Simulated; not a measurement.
The parent structure is SnO (space group P4/nmm, No. 129; a = 3.837 Å, c = 4.759 Å; layered, stacked along the Cartesian z axis). Axes: x, y, z lie along a, b, c of the conventional cell.

Structures relaxed with Kohn–Sham DFT with the PBE-D3(BJ) functional, run with PAW and 420 eV plane waves, no spin-orbit coupling.

Base:

Simulated powder pattern, Co Kα, λ = 1.79026 Å (kinematic, ideal powder, no thermal factors, no anomalous dispersion; the 10 strongest lines at most, above 2 %, up to 2θ = 90°):

```json
[
 {"2θ (°)": "21.68", "I/Imax (%)": "3.2", "hkl": "(001)"},
 {"2θ (°)": "34.88", "I/Imax (%)": "100", "hkl": "(101)"},
 {"2θ (°)": "38.53", "I/Imax (%)": "28", "hkl": "(110)"},
 {"2θ (°)": "44.20", "I/Imax (%)": "9.7", "hkl": "(002)"},
 {"2θ (°)": "55.62", "I/Imax (%)": "17", "hkl": "(200)"},
 {"2θ (°)": "60.05", "I/Imax (%)": "27", "hkl": "(112)"},
 {"2θ (°)": "67.35", "I/Imax (%)": "30", "hkl": "(211)"},
 {"2θ (°)": "73.65", "I/Imax (%)": "9.2", "hkl": "(202)"},
 {"2θ (°)": "75.27", "I/Imax (%)": "11", "hkl": "(103)"},
 {"2θ (°)": "82.57", "I/Imax (%)": "5.4", "hkl": "(220)"}
]
```

The change: tensor shear ε_xz = +1.00 % (engineering shear γ = 0.0200), atoms relaxed at fixed cell.

After the change:

Simulated powder pattern, Co Kα, λ = 1.79026 Å (kinematic, ideal powder, no thermal factors, no anomalous dispersion; the 10 strongest lines at most, above 2 %, up to 2θ = 90°):

```csv
2θ (°),I/Imax (%),hkl
34.53,51,(101)
34.88,100,(011)
35.23,49,(1 0 -1)
38.53,56,(110)
44.20,19,(002)
55.63,34,(020)
59.59,27,(112)
60.52,26,(1 1 -2)
66.93,15,(211)
67.14,15,(121)
```

The indices refer to the base's conventional cell; one index is shown for lines that coincide. The space group is now P2_1/m (No. 11).

The cells carry an imposed strain or load. Whether these cells are dynamically stable was not tested. All final runs are without spin polarisation.
